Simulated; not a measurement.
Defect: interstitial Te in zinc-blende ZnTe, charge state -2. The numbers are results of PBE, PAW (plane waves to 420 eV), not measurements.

64-site cell at the relaxed PBE lattice, one k-point at (0.250, 0.250, 0.250), smearing 0.01 eV, spin-restricted, no finite-size correction. No zero-point or tunnelling terms. Spin-orbit coupling is left out. The charge state is imposed; whether it is stable for some Fermi level was not computed. Sites that were not tried may lie lower. The start lies 0.062 eV above the lowest site run (PBE).

Barriers: single points on a 2×2×2 k-point mesh shifted by half a step at the bands' geometries (they differ from the bands' own by up to 0.09 eV, and are uncertain by about as much).

Relaxed starting cell (atoms counted from 1):

```xyz
65
Lattice="12.3600 0.0000 0.0000 0.0000 12.3600 0.0000 0.0000 0.0000 12.3600" Properties=species:S:1:pos:R:3 pbc="T T T"
Zn     0.0854     0.0744     0.0790
Zn    -0.0508    -0.0601     6.3406
Zn    -0.0475     6.3393    -0.0558
Zn    -0.0117     6.1798     6.1806
Zn     6.3487    -0.0578    -0.0562
Zn     6.1917    -0.0185     6.1846
Zn     6.1914     6.1836    -0.0182
Zn     6.1457     6.1383     6.1386
Te     1.5014     1.4920     4.9996
Te     1.5526     1.5441    10.4846
Te     1.5495     7.7176     4.6965
Te     1.5550     7.7352    10.7260
Te     7.7255     1.5420     4.6970
Te     7.7416     1.5490    10.7267
Te     7.7180     7.7130     4.6483
Te     7.7359     7.7295    10.7934
Zn     0.0086     3.0454     3.0528
Zn    -0.0310     3.1165     9.1553
Zn    -0.0338     9.1532     3.1200
Zn    -0.0234     9.2750     9.2754
Zn     6.2743     3.0916     3.0913
Zn     6.1758     3.0986     9.2585
Zn     6.1731     9.2600     3.0987
Zn     6.1651     9.2728     9.2716
Te     1.5055     5.0021     1.4959
Te     1.5487     4.6938     7.7158
Te     1.5487    10.4839     1.5463
Te     1.5548    10.7246     7.7339
Te     7.7264     4.6949     1.5397
Te     7.7191     4.6499     7.7123
Te     7.7413    10.7241     1.5474
Te     7.7374    10.7953     7.7304
Zn     3.0527    -0.0062     3.0484
Zn     3.1235    -0.0368     9.1518
Zn     3.0969     6.2681     3.0897
Zn     3.1019     6.1704     9.2550
Zn     9.1590    -0.0389     3.1174
Zn     9.2866    -0.0251     9.2803
Zn     9.2633     6.1700     3.0973
Zn     9.2791     6.1581     9.2718
Te     5.0145     1.4965     1.4959
Te     4.7031     1.5424     7.7164
Te     4.7032     7.7189     1.5406
Te     4.6565     7.7136     7.7119
Te    10.4952     1.5411     1.5471
Te    10.7336     1.5478     7.7323
Te    10.7327     7.7333     1.5462
Te    10.8015     7.7267     7.7264
Zn     3.0629     3.0497    -0.0088
Zn     3.0973     3.0901     6.2607
Zn     3.1256     9.1585    -0.0386
Zn     3.1052     9.2589     6.1679
Zn     9.1673     3.1161    -0.0378
Zn     9.2653     3.1004     6.1695
Zn     9.2852     9.2784    -0.0296
Zn     9.2770     9.2703     6.1589
Te     4.6086     4.6035     4.5992
Te     4.6361     4.6315    10.8173
Te     4.6346    10.8232     4.6278
Te     4.6461    10.8193    10.8150
Te    10.8263     4.6278     4.6256
Te    10.8255     4.6387    10.8165
Te    10.8211    10.8162     4.6386
Te    10.8626    10.8539    10.8530
Te     1.6128     1.6023     1.5955
```
Cell charge -2.

End state 1 differs by these moves (Å; atoms that move under 0.08 Å are left out):

| atom | element | Δx | Δy | Δz |
|---|---|---|---|---|
| 1 | Zn | 0.24 | 0.09 | 0.13 |
| 2 | Zn | 0.02 | 0.02 | -0.17 |
| 3 | Zn | 0.00 | -0.16 | 0.02 |
| 7 | Zn | 0.03 | -0.06 | 0.05 |
| 9 | Te | -0.02 | 0.02 | -0.33 |
| 10 | Te | -0.27 | 0.10 | -0.14 |
| 11 | Te | 0.02 | -0.13 | 0.01 |
| 13 | Te | 0.02 | -0.08 | -0.01 |
| 14 | Te | 0.12 | -0.06 | -0.05 |
| 18 | Zn | -0.16 | 0.12 | -0.16 |
| 19 | Zn | -0.13 | -0.20 | 0.16 |
| 21 | Zn | 0.07 | 0.02 | 0.13 |
| 24 | Zn | -0.07 | 0.04 | 0.08 |
| 25 | Te | -0.04 | -0.35 | 0.00 |
| 27 | Te | -0.24 | -0.16 | 0.17 |
| 29 | Te | 0.11 | 0.05 | 0.09 |
| 33 | Zn | -0.27 | -0.29 | 0.13 |
| 34 | Zn | -0.09 | 0.06 | 0.08 |
| 35 | Zn | -0.03 | -0.17 | -0.04 |
| 37 | Zn | 0.11 | 0.00 | -0.04 |
| 38 | Zn | 0.12 | -0.02 | -0.06 |
| 39 | Zn | 0.03 | 0.08 | 0.04 |
| 41 | Te | 0.62 | 0.66 | -0.50 |
| 43 | Te | -0.06 | -0.06 | 0.00 |
| 45 | Te | 0.27 | -0.01 | 0.01 |
| 46 | Te | 0.00 | -0.01 | -0.16 |
| 49 | Zn | -0.27 | 0.09 | -0.31 |
| 50 | Zn | -0.03 | -0.05 | -0.09 |
| 51 | Zn | -0.10 | 0.05 | 0.10 |
| 56 | Zn | -0.06 | 0.00 | 0.08 |
| 60 | Te | -0.09 | 0.03 | 0.08 |
| 62 | Te | -0.07 | 0.00 | -0.04 |
| 63 | Te | -0.05 | -0.07 | 0.03 |
| 64 | Te | 0.09 | 0.05 | 0.04 |
| 65 | Te | 1.18 | -0.76 | -0.71 |

Problem. What forward and backward barriers to end state 1 does PBE, PAW give?

Solution. forward 0.067 eV, backward 0.12 eV; at the saddle point atom 65 has neighbours Te at 3.27; Zn at 2.56, 2 Zn at 2.64, Zn at 2.72 Å. The saddle point's order was not checked.
